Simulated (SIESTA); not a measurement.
Worked example: self-consistent single point of a (101) slab of TaN (cut from a parent of space group no. 225; 24 atoms in the cell) in SIESTA.

Method: GGA PBE, numerical atomic orbitals DZP, PseudoDojo PBE standard norm-conserving potentials (rewritten from UPF to PSML) run with SIESTA.

```
TaN
1.0
    4.51464     0.00000     0.00000
    0.00000     6.38467     0.00000
    0.00000     0.00000    21.81830
Ta N
12 12
Direct
  0.00000   0.87500   0.32083
  0.50000   0.12500   0.39250
  0.00000   0.37500   0.32083
  0.50000   0.62500   0.39250
  0.00000   0.37500   0.46416
  0.50000   0.62500   0.53583
  0.00000   0.87500   0.46416
  0.50000   0.12500   0.53583
  0.00000   0.87500   0.60750
  0.50000   0.12500   0.67917
  0.00000   0.37500   0.60750
  0.50000   0.62500   0.67917
  0.00000   0.62500   0.39250
  0.50000   0.37500   0.32083
  0.00000   0.12500   0.39250
  0.50000   0.87500   0.32083
  0.00000   0.12500   0.53583
  0.50000   0.87500   0.46416
  0.00000   0.62500   0.53583
  0.50000   0.37500   0.46416
  0.00000   0.62500   0.67917
  0.50000   0.37500   0.60750
  0.00000   0.12500   0.67917
  0.50000   0.87500   0.60750
```

Reference input (self-consistent single point, DFT, GGA PBE, numerical atomic orbitals DZP, PseudoDojo PBE standard norm-conserving potentials (rewritten from UPF to PSML)): XC.functional = GGA; XC.authors = PBE; potentials = PseudoDojo PBE standard; PAO.BasisSize = DZP; PAO.EnergyShift = 0.01 Ry; MeshCutoff = 300 Ry; kgrid.MonkhorstPack = 5 4 1; OccupationFunction = FD; ElectronicTemperature = 100 meV; MaxSCFIterations = 150; SCF.Mixer.Method = Pulay; SCF.Mixer.Weight = 0.1. This run's input differs from it in these lines:

```diff
@@ -47,3 +47,3 @@
 PAO.BasisSize                DZP
-PAO.EnergyShift              0.01 Ry
+PAO.EnergyShift              0.0005 Ry
 MeshCutoff                   300 Ry
```

Output (repeated stretches shortened):

```
        iscf     Eharris(eV)        E_KS(eV)     FreeEng(eV)     dDmax    Ef(eV) dHmax(eV)
   scf:    1   -24265.798515   -24558.363689   -24558.785166  1.996574 -3.592955 16.455886
   scf:    2   -24652.411959   -24609.358814   -24609.817870  0.243955 -3.752375  9.765581
   scf:    3   -24662.151714   -24648.451824   -24648.941959  0.416480 -4.163627  3.666407
   scf:    4   -24649.557401   -24649.485273   -24649.978667  0.096764 -4.188211  2.340829
   scf:    5   -24649.615004   -24649.821153   -24650.320470  0.060658 -4.232017  1.148830
   scf:    6   -24650.008439   -24650.070099   -24650.580161  0.061469 -4.288759  0.675426
   [... lines left out ...]
   scf:   17   -24650.176207   -24650.176209   -24650.700507  0.000484 -4.390894  0.001988
   scf:   18   -24650.176254   -24650.176232   -24650.700508  0.000282 -4.391087  0.001014
   scf:   19   -24650.176244   -24650.176238   -24650.700508  0.000188 -4.391257  0.000752
   scf:   20   -24650.176284   -24650.176261   -24650.700509  0.000595 -4.391794  0.000402
   scf:   21   -24650.176244   -24650.176253   -24650.700509  0.000138 -4.391679  0.000277
   scf:   22   -24650.176262   -24650.176257   -24650.700509  0.000133 -4.391808  0.000241
   scf:   23   -24650.176254   -24650.176256   -24650.700509  0.000021 -4.391798  0.000150
SCF Convergence by DM+H criterion
max |DM_out - DM_in|         :     0.0000206411
max |H_out - H_in|      (eV) :     0.0001497299
SCF cycle converged after 23 iterations

Using DM_out to compute the final energy and forces

siesta: E_KS(eV) =           -24650.1763

siesta: E_KS - E_eggbox =    -24650.1763

siesta: Atomic forces (eV/Ang):
     1    0.000000    0.000000    1.808642
     2   -0.000000   -0.000000   -1.521324
     3    0.000000   -0.000000    1.808642
   [... 21 lines left out ...]
   Tot    0.000000    0.000000   -0.000000
   Max    1.808665
   Res    0.604724    sqrt( Sum f_i^2 / 3N )
   Max    1.808665    constrained

Stress tensor Voigt[x,y,z,yz,xz,xy] (kbar):      134.13       50.22       31.03        0.00       -0.00       -0.00
(Free)E + p*V (eV/cell)   -24678.8827
Target enthalpy (eV/cell)   -24650.7005

   [... lines left out ...]
siesta: FreeEng =    -24650.700509
   [... lines left out ...]

siesta: Cell volume =        628.901139 Ang**3

siesta: Pressure (static):
siesta:                Solid            Molecule  Units
siesta:          -0.00048806         -0.00041739  Ry/Bohr**3
siesta:          -0.04481188         -0.03832295  eV/Ang**3
siesta:         -71.79654409        -61.40013549  kBar

siesta: Electric dipole (a.u.)  =    0.000000    0.000000    0.000037
siesta: Electric dipole (Debye) =    0.000000    0.000000    0.000093
```

The run converged in 23 iterations. Against the reference run the free energy goes down by 321 meV/atom and the largest force goes from 2.008 to 1.809 eV/Å.

The starting cell comes from a database of computed structures (which also holds hypothetical and non-ambient phases and stackings), without a prior relaxation at this level. The slab is cut from that crystal, and its faces are unrelaxed. Its lattice was rescaled in the plane by a random factor within 2.5 % of one. Spin polarisation is off. Values carry the incompleteness of an atom-centred basis. Forces in this geometry exceed 1 eV/Å.

Cost on one core of a shared machine: roughly 20 min.
